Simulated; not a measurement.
Cell and atoms of amorphous Ge48:

```
Ge
1.0
   10.41312     0.00000     0.00000
    0.00000    10.41312     0.00000
    0.00000     0.00000    10.41312
Ge
48
Direct
  0.21871   0.88365   0.14205
  0.10285   0.52756   0.65956
  0.02082   0.17900   0.34588
  0.70774   0.36503   0.73354
  0.88604   0.83877   0.72079
  0.79224   0.15531   0.42140
  0.51583   0.44616   0.41689
  0.35774   0.31027   0.29067
  0.44400   0.97407   0.12308
  0.22979   0.70649   0.32011
  0.08964   0.18731   0.76039
  0.88420   0.61071   0.03902
  0.70337   0.33790   0.29938
  0.28629   0.47891   0.95875
  0.72917   0.14117   0.65689
  0.06371   0.55027   0.42821
  0.59759   0.34876   0.95355
  0.15314   0.10034   0.53601
  0.17059   0.23629   0.99187
  0.76791   0.25141   0.08736
  0.36446   0.20954   0.68038
  0.73046   0.57066   0.22901
  0.44235   0.65284   0.63545
  0.23497   0.75905   0.93565
  0.47853   0.64260   0.26793
  0.91307   0.83605   0.48275
  0.43347   0.89697   0.52418
  0.66555   0.56153   0.60953
  0.59840   0.91146   0.93869
  0.89133   0.05504   0.81452
  0.12635   0.38315   0.27217
  0.32193   0.45108   0.71741
  0.41994   0.21533   0.07362
  0.83436   0.61433   0.44014
  0.55696   0.87040   0.31557
  0.05778   0.06126   0.13258
  0.82378   0.02378   0.04967
  0.94852   0.38827   0.76884
  0.96179   0.37560   0.01244
  0.50267   0.55080   0.04495
  0.73599   0.69791   0.84947
  0.46272   0.71115   0.87362
  0.52954   0.02048   0.72010
  0.38474   0.13302   0.45242
  0.10912   0.75566   0.72919
  0.78521   0.94160   0.29931
  0.11962   0.58982   0.11454
  0.16401   0.86115   0.51565
```

These are PBE, scalar-relativistic without spin-orbit coupling (plane waves to 420 eV, PAW) values and carry that method's errors. Neutral PBE cell, which sets pressure and energy (the geometry was relaxed on one k-point): sampling: a 2×2×2 Γ-centred mesh; Fermi-Dirac width 0.05 eV; no spin polarisation.

Preparation: random packing, a CHGNet melt and quench, and a DFT relaxation. The hot cell started wider than the set density and was brought back towards it in steps. It is the lowest in DFT energy of 4 quenches. It is a model cell: composition and starting density were chosen by hand, and all elements were melted together. No dispersion term was used. Its density started from a set value of 5.13 and ended at 5.13 g/cm³. The quench (nominally 64 K/ps over its main leg) was far faster than any real one, so the model tends to hold more defects than a real film. A cell of this size samples the disorder only roughly. The volume was held where the preparation left it.

Problem. Give the pressure, the energy against reference phases and the spacing of the highest filled and lowest empty levels.

Solution. 
```json
{
 "Pressure on a 2×2×2 Γ-centred mesh": "0.29 GPa",
 "Largest force and stress component on that mesh (the relaxation ran on one k-point at (1/4, 1/4, 1/4))": "0.36 eV/Å and 1.5 GPa",
 "Energy relative to germanium (lowest mix at this level among the phases computed, not always the ambient ones)": "0.262 eV/atom",
 "Gap on a 2×2×2 Γ-centred mesh (PBE)": "none: the highest filled and lowest empty bands overlap by 0.11 eV"
}
```

Problem. At PBE and the zone centre, how localised are the states just below and above the Fermi level (participation number: the atoms over which a state spreads)?

Solution. The highest filled state is spread over 33.4 atoms' worth, largest on Ge46, with weights by element (charge in smoothed Voronoi cells) Ge 1.00. The lowest empty state is spread over 35.4 atoms' worth, largest on Ge10, with weights by element (charge in smoothed Voronoi cells) Ge 1.00.

The levels at the Fermi energy are partly filled. A closed spacing in one fast-quenched cell at PBE doesn't show the material to be a metal.

Cut-offs for bonds: Ge-Ge 2.85 Å.

A PBE run on one k-point at (1/4, 1/4, 1/4), started with 1 μB on atoms that lack a bond or may hold spare charge, lost its moments; other starts weren't tried.
